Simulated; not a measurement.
## wurtzite AlN (0 0 1) on wurtzite GaN (0 0 1) (film strained to the substrate, started from cuts of the bulks and a machine-learned relaxation; slabs Ga6N6 and Al6N6, both on their formulas)

A periodic stack without vacuum, wurtzite AlN (0 0 1) on wurtzite GaN (0 0 1) (film strained to the substrate, started from cuts of the bulks and a machine-learned relaxation; slabs Ga6N6 and Al6N6, both on their formulas): substrate slab Ga6N6, film Al6N6, surface cells [[0, -1], [1, 0]] and [[0, 1], [-1, 0]], film strained by +2.8 and +2.8 %, outermost planes N/Ga and N/Al as cut.

The start was prepared with a machine-learned potential, and the result is one local minimum, not the continuous wurtzite stacking: at both interfaces the cation planes follow a cubic-like ABC order, a stacking fault. It was relaxed with the in-plane cell held and forces under 0.04 eV/Å.

Methods: PBE (plane waves to 420 eV, PAW); HSE06 (plane waves to 420 eV, PAW). Geometries and values that name no level are of the first. Scalar-relativistic, without spin–orbit coupling; PBE gaps are too small against experiment. Its k-point mesh 8×8×1, Fermi–Dirac width 0.05 eV. HSE06 ran on meshes of its own (7×7×4, 6×6×3); its edges and gaps are taken over the mesh and over extra points off it, mostly where PBE has its edges.

The interface area is 9.0 Å², the period is 30.61 Å and the heights between the nearest atoms of the two slabs at the two interfaces comes out as 2.00 and 1.91 Å. The Al–N contacts across the interfaces within 1.22 times the sum of covalent radii comes out as 1, mean 1.91 Å, the Ga–N contacts across the interfaces within 1.22 times the sum of covalent radii comes out as 1, mean 2.00 Å and the PBE gap of the stack on the mesh, by band count is 1.93 eV. The two interfaces comes out as unlike, so that offsets are their mean, the valence offset, film less substrate (PBE, at the middle of a substrate layer that carries a field) is -0.32 eV and the conduction offset (PBE, at the middle of a substrate layer that carries a field) is +1.45 eV. The valence offset, film less substrate (HSE06 edges on the PBE line-up, at the middle of a substrate layer that carries a field) is -0.40 eV and the conduction offset (HSE06 edges on the PBE line-up, at the middle of a substrate layer that carries a field) comes out as +1.45 eV. The spin-polarised check at this geometry is falls back to no moment. The slope of the mean potential energy in the substrate is -3.7 MV/cm × e.

```xyz
24
Lattice="3.2184 -0.0002 0.0639 1.6091 2.7870 0.1279 0.9978 1.7295 30.7089" Properties=species:S:1:pos:R:3 pbc="T T T"
Ga     3.7299     2.0494     1.7507
Ga     2.0687     1.0298     4.2996
N      3.6902     1.9806     3.7304
N      2.1343     1.1420     1.0386
Ga     3.6253     1.8684     6.9800
Ga     1.9640     0.8486     9.5330
N      3.5855     1.7998     8.9624
N      2.0293     0.9610     6.2817
Ga     3.5207     1.6869    12.2142
Ga     1.8596     0.6670    14.7715
N      3.4810     1.6186    14.1964
N      1.9247     0.7799    11.5155
Al     1.8091     2.4353    17.4017
Al     3.3686     3.2789    19.9415
N      1.7711     2.3694    19.3093
N      3.4290     3.3844    16.8978
Al     1.7103     2.2643    22.3524
Al     3.2698     3.1078    24.8912
N      1.6724     2.1983    24.2587
N      3.3304     3.2131    21.8480
Al     1.6113     2.0935    27.3023
Al     3.1708     2.9374    29.8357
N      1.5733     2.0275    29.2087
N      3.2314     3.0422    26.7974
```
